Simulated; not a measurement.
# The (113) surface of germanium, 1 pair of surface atoms bonded, Cl on a one-bond Ge at depth 0.4 Å, H on the other 3 dangling bonds (bottom of the slab: built like the top, H on every dangling bond, free)

Computed with PBE (plane waves to 420 eV, PAW).

Set-up: 36 atoms, 13.8 Å thick at the start with caps and adatoms (thin: gaps and levels are the slab's own); mesh 4x4x1; 0.025 eV smearing; dipole correction on; 4 atoms held, the rest relaxed; no symmetry held; no spin, no spin-orbit, no U. In PBE it is, or lies within 0.01 eV a 1x1 cell of, the lowest of the 2 structures of its composition computed so far; larger cells were not tried.

```yaml
gap_of_the_slab_on_its_k_mesh: 0.73 eV
highest_filled_level_below_the_top_vacuum_level: 5.25 eV
energy_released_by_relaxation: 0.79 eV
cost: about 15 core-minutes (a rough figure)
```
